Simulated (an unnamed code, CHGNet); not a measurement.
# Ge (P6₃/mmc, No. 194, 4 atoms in the cell; start mp-1007760; another form than the element's usual one): properties by level of theory

```csv
level (code),lattice constant a (Å),c axis length (Å)
CHGNet-r²SCAN,3.985,[?]
PBE (unnamed code),4.057,6.696
r²SCAN (unnamed code),3.995,[?]
```

Question: Fill in the missing entries.

Answer: 
- CHGNet-r²SCAN, c axis length (Å): 6.670
- r²SCAN (unnamed code), c axis length (Å): 6.601

Caveats: the relaxation could not lower the start's symmetry, so the cell can be a saddle point above a distorted one (CHGNet-r²SCAN, PBE). The unnamed code's density-functional and Hartree–Fock values are scalar-relativistic unless marked +SOC, with PAW data made under PBE.

The computed numbers hold no vibrational or temperature effects.

A start named mp-… is a Materials Project structure, which need not be a measured phase.
